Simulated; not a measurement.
A computed series for MgI2: response to strain

Start from MgI2 in the CdI2 type structure (space group P-3m1, No. 164; a = 4.060 Å, c = 6.580 Å; layered, stacked along the Cartesian z axis).

Strains are applied to the cell and any free atomic positions relax.

The values are results of an electronic-structure code, PBEsol-D3(BJ), PAW, cutoff 420 eV, no SOC, not measurements.

Notes on the quantities. pressure: mean of the normal stresses, compression positive.

| isotropic strain (%) | pressure (GPa) |
|---|---|
| -3 | 2.8 |
| -2 | 1.7 |
| -1 | 0.8 |
| 0 | 0.0 |
| 0.5 | -0.3 |
| 1.5 | -0.9 |
| 2 | -1.2 |
| 2.5 | ? |
| 3 | -1.6 |

Fit P = P₀ − Bδ + Cδ² with δ = (1 + ε)³ − 1 to the rows shown and predict the withheld row.

Least squares on the printed values gives P₀ = 0.0 GPa, B = 24.6 GPa (at held cell shape), C = 78.8 GPa (largest residual 0.0 GPa); this predicts -1.4 GPa, and the run gives -1.4 GPa, in agreement.

No phonon test of stability was made.
